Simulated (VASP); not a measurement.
**KBr: band gap against strain**

KBr (rock salt, Fm-3m, 37.617 Å³/atom and stress up to 0.05 GPa in the relaxed cell, cube axes along x, y and z) under an equal strain ε along x and y, with z held. PBE in VASP (plane waves, PAW), 480 eV, 8×8×8 Γ-centred mesh, Gaussian smearing 0.05 eV; ions are relaxed, or left where forces stay under 0.02 eV/Å, within the symmetry of each cell. Gaps are the smallest on the run's k-mesh, which can miss an edge that lies off it, without spin-orbit coupling; in all rows the valence edge lies at Γ and the conduction edge at Γ.

Here s stands for strain and Eg for gap.

| strain (%) | gap (eV) |
|---|---|
| 0.00 | 4.314 |
| 0.50 | 4.288 |
| 1.00 | 4.263 |
| 1.50 | 4.238 |
| 3.00 | ? |

Problem. Fit Eg against s with a straight line, and predict the withheld value at s = 3.00.

Solution. Means: s 0.75000, Eg 4.2758. About the means, the sum of products is -0.063250 and the sum of squares of s is 1.2500; the slope is their ratio. Least squares gives Eg = 4.3137 - 0.05060·s. Residuals (row less fit): 0.0003, -0.0004, -0.0001, 0.0002; standard error 0.0004 (degrees of freedom: 2). Over these rows the gap moves by -5.06 ± 0.03 eV per unit strain. At the withheld row, Eg = 4.3137 - 0.05060 × 3.0 = 4.1619 eV. The calculation gives 4.167 eV, 0.0051 eV above the prediction (3.5 % of the range of Eg in the table). The row lies outside the fitted rows, so this is an extrapolation. The scatter of the fitted rows lies at the last printed digit.

A polynomial of degree 2 through the 6 other runs of the series gives 4.167 there, so most of the miss is curvature that the fit leaves out. Spin-orbit coupling is left out, which can shift this property for KBr. Rows are the converged runs of the series near zero and its far end, less any whose ions stayed unrelaxed beside relaxed ones; series whose fitted rows scatter by over a few per cent of the range, as at a crossing or softening among them, aren't shown in this form. Most that stay on the fit to the last digits aren't either.
